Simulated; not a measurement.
Start of a relaxation of (Al,Ge)(As,Ge) alloy cell Al3As3Ge2 (zinc blende start), prepared with a machine-learned potential:

```yaml
crystal:
  lattice:
    - [-5.74844, 5.74722, 5.74667]
    - [5.74880, -5.74923, 5.74903]
    - [5.74821, 5.74900, -5.74868]
  atoms:
    - { symbol: Ge, position: [0.99951, 0.24536, 0.75045] }
    - { symbol: Al, position: [0.99991, 0.50156, 0.50593] }
    - { symbol: Ge, position: [0.99948, 0.74959, 0.24899] }
    - { symbol: Al, position: [0.24998, 0.99939, 0.75073] }
    - { symbol: Al, position: [0.99987, 0.00230, 0.00101] }
    - { symbol: Al, position: [0.25121, 0.25240, 0.50179] }
    - { symbol: Ge, position: [0.25516, 0.50362, 0.25439] }
    - { symbol: Al, position: [0.49843, 0.74829, 0.74941] }
    - { symbol: Al, position: [0.25078, 0.75251, 0.00062] }
    - { symbol: Al, position: [0.49756, 0.99684, 0.49498] }
    - { symbol: Al, position: [0.50255, 0.25058, 0.25108] }
    - { symbol: Al, position: [0.74913, 0.50102, 0.74928] }
    - { symbol: Al, position: [0.50191, 0.49811, 0.99735] }
    - { symbol: Al, position: [0.75007, 0.74820, 0.50012] }
    - { symbol: Al, position: [0.74925, 0.00156, 0.25006] }
    - { symbol: Ge, position: [0.74478, 0.24429, 0.99829] }
    - { symbol: As, position: [0.25265, 0.50191, 0.99960] }
    - { symbol: As, position: [0.25039, 0.75089, 0.75086] }
    - { symbol: As, position: [0.25244, 0.00312, 0.50309] }
    - { symbol: Ge, position: [0.50119, 0.24915, 0.99981] }
    - { symbol: As, position: [0.25155, 0.24784, 0.25033] }
    - { symbol: As, position: [0.50028, 0.50087, 0.74967] }
    - { symbol: Ge, position: [0.50021, 0.74948, 0.50017] }
    - { symbol: Ge, position: [0.74913, 0.00028, 0.99857] }
    - { symbol: As, position: [0.50034, 0.00061, 0.24947] }
    - { symbol: As, position: [0.74704, 0.24886, 0.74660] }
    - { symbol: As, position: [0.74937, 0.49998, 0.50010] }
    - { symbol: As, position: [0.99957, 0.75151, 0.99648] }
    - { symbol: As, position: [0.74739, 0.75033, 0.24987] }
    - { symbol: Ge, position: [0.99958, 0.99981, 0.74978] }
    - { symbol: As, position: [0.99988, 0.25028, 0.49844] }
    - { symbol: As, position: [0.99939, 0.49946, 0.25270] }
```

All values below come from PBE (plane waves to 420 eV, PAW). Spin–orbit coupling is left out. Its k-point mesh 3×3×3, Fermi–Dirac width 0.01 eV.

Held fixed: nothing of the cell; free forces relaxed under 0.03 eV/Å.

### Question
What does it relax into, and how much energy is released?

### Answer
The energy falls by 0.178 eV, and the end has space group P1.

```yaml
crystal:
  lattice:
    - [-5.75819, 5.76366, 5.76630]
    - [5.75421, -5.76008, 5.75874]
    - [5.76212, 5.76401, -5.76271]
  atoms:
    - { symbol: Ge, position: [0.99923, 0.23912, 0.75174] }
    - { symbol: Al, position: [0.99935, 0.50168, 0.50707] }
    - { symbol: Ge, position: [0.99932, 0.75156, 0.24684] }
    - { symbol: Al, position: [0.25304, 0.00012, 0.74984] }
    - { symbol: Al, position: [0.99908, 0.00872, 0.00030] }
    - { symbol: Al, position: [0.24975, 0.25419, 0.50224] }
    - { symbol: Ge, position: [0.25931, 0.50772, 0.25698] }
    - { symbol: Al, position: [0.49869, 0.75139, 0.74950] }
    - { symbol: Al, position: [0.25105, 0.75371, 0.00180] }
    - { symbol: Al, position: [0.49657, 0.99281, 0.49385] }
    - { symbol: Al, position: [0.50427, 0.25154, 0.24760] }
    - { symbol: Al, position: [0.74874, 0.50313, 0.75079] }
    - { symbol: Al, position: [0.50374, 0.49600, 0.99653] }
    - { symbol: Al, position: [0.74951, 0.74779, 0.49913] }
    - { symbol: Al, position: [0.74822, 0.00430, 0.24995] }
    - { symbol: Ge, position: [0.74030, 0.23892, 0.99568] }
    - { symbol: As, position: [0.24962, 0.50051, 0.99884] }
    - { symbol: As, position: [0.24752, 0.74718, 0.74941] }
    - { symbol: As, position: [0.25016, 0.00138, 0.49758] }
    - { symbol: Ge, position: [0.49852, 0.24993, 0.99687] }
    - { symbol: As, position: [0.25233, 0.25214, 0.25234] }
    - { symbol: As, position: [0.49891, 0.50092, 0.74976] }
    - { symbol: Ge, position: [0.50466, 0.75283, 0.50348] }
    - { symbol: Ge, position: [0.75133, 0.99760, 0.00247] }
    - { symbol: As, position: [0.49865, 0.00153, 0.25190] }
    - { symbol: As, position: [0.74961, 0.25232, 0.74990] }
    - { symbol: As, position: [0.75029, 0.49841, 0.50110] }
    - { symbol: As, position: [0.00097, 0.75459, 0.99930] }
    - { symbol: As, position: [0.74885, 0.75108, 0.24897] }
    - { symbol: Ge, position: [0.00236, 0.99055, 0.74811] }
    - { symbol: As, position: [0.99884, 0.25109, 0.50368] }
    - { symbol: As, position: [0.99721, 0.49525, 0.24644] }
```
